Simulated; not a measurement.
## Worked sum: energy of one form of NaCl over another

We look at the energy of one form of NaCl over another. The value is E(A) − E(B), in meV per atom.

A: NaCl (zinc blende, F-43m), 2 atoms in the cell; this is a structure built by hand that this text hasn't matched to a measured one.
```xyz
2
Lattice="0.0000 3.1270 3.1270 3.1270 0.0000 3.1270 3.1270 3.1270 0.0000" Properties=species:S:1:pos:R:3 pbc="T T T"
Cl     1.5635     1.5635     1.5635
Na     0.0000     0.0000     0.0000
```

B: NaCl (rock salt, Fm-3m), 2 atoms in the cell. Conventional cell: a = 5.6924 Å, b = 5.6924 Å, c = 5.6924 Å, α = 90.00°, β = 90.00°, γ = 90.00°.

Method: PAW, neutral cells at 0 K with nuclei at rest, on structures from PBE. The program runs with its default PAW set. Other levels take these structures. The lattices are those relaxed with PBE, so at other levels the solids can be strained. A dispersion term (D3(BJ), or D4 for r2SCAN) was computed beside these levels and is taken off wherever the name lacks it.

Total energies of the cells in eV, at zero smearing width. They compare only within one column; the weights balance every element.

| cell | atoms | weight | r2SCAN |
|---|---|---|---|
| A: NaCl (zinc blende) | 2 | +1 | -2576.09753 |
| B: NaCl (rock salt) | 2 | −1 | -2576.32027 |

r2SCAN: (-2576.09753) − (-2576.32027) = 0.223 eV; dividing by 2 atoms gives 111 meV/atom.

What follows from the r2SCAN value: Against the thermal energy at 300 K, k_BT = 25.9 meV, the difference of 111.4 meV per atom is 4.3 k_BT. To turn the order at 1000 K, where k_BT = 86.2 meV, the higher one would need 1.3 k_B per atom more entropy.
